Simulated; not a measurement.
Start of a relaxation of (Zr,Ti)O2 alloy cell TiZr3O8 (monoclinic (baddeleyite) start), prepared with a machine-learned potential:

```xyz
24
Lattice="10.1134 0.0000 -1.6943 0.0000 5.1978 0.0000 0.0292 0.0000 5.4091" Properties=species:S:1:pos:R:3 pbc="T T T"
Zr     1.3776     2.3843     3.6528
Zr     6.5684     2.3946     2.7336
Zr     3.7125     2.8043     0.9772
Ti     8.8261     2.8637     0.0619
Zr     3.7271     4.9924     3.6818
Ti     8.8407     4.9331     2.7665
Zr     1.3630     0.2146     0.9483
Zr     6.5537     0.2043     0.0291
O      0.2575     0.9025     4.6407
O      5.4099     1.0093     3.7798
O      4.7661     4.2544    -0.0336
O      9.7192     4.2069    -0.8530
O      4.7807     3.5423     2.6709
O      9.7338     3.5898     1.8515
O      0.2429     1.6964     1.9361
O      5.3953     1.5896     1.0753
O      2.2771     3.8836     4.9133
O      7.3683     4.1587     3.7245
O      2.7257     1.3240    -0.2892
O      7.8475     1.6234    -1.0193
O      2.7403     1.2749     2.4154
O      7.8621     0.9755     1.6852
O      2.2625     3.9131     2.2087
O      7.3537     3.6380     1.0199
```

Computed with PBE (plane waves to 420 eV, PAW). No spin–orbit coupling; the runs are not spin-polarised. Its k-point mesh 2×4×4, Fermi–Dirac width 0.01 eV.

Held fixed: nothing of the cell; free forces relaxed under 0.03 eV/Å.

Q: What does it relax into, and how much energy is released?

A: The energy falls by 0.076 eV, and the end has space group Pc, which the start had and the run cannot lower.

```xyz
24
Lattice="10.0441 0.0000 -1.6297 0.0000 5.1495 0.0000 0.0618 0.0000 5.3988" Properties=species:S:1:pos:R:3 pbc="T T T"
Zr     1.3930     2.3619     3.6691
Zr     6.5339     2.3668     2.7744
Zr     3.7030     2.7829     0.9807
Ti     8.7698     2.8179     0.1259
Zr     3.7339     4.9413     3.6801
Ti     8.8008     4.9063     2.8252
Zr     1.3621     0.2128     0.9697
Zr     6.5030     0.2080     0.0750
O      0.2814     0.9210     4.6625
O      5.3799     1.0398     3.8430
O      4.7619     4.1668    -0.0557
O      9.6644     4.1504    -0.7890
O      4.7928     3.5574     2.6437
O      9.6953     3.5738     1.9104
O      0.2505     1.6537     1.9631
O      5.3489     1.5349     1.1436
O      2.2995     3.8501     4.9090
O      7.3359     4.1148     3.7405
O      2.7056     1.3179    -0.2592
O      7.8074     1.5751    -0.9865
O      2.7365     1.2568     2.4402
O      7.8383     0.9996     1.7129
O      2.2686     3.8741     2.2096
O      7.3050     3.6094     1.0411
```
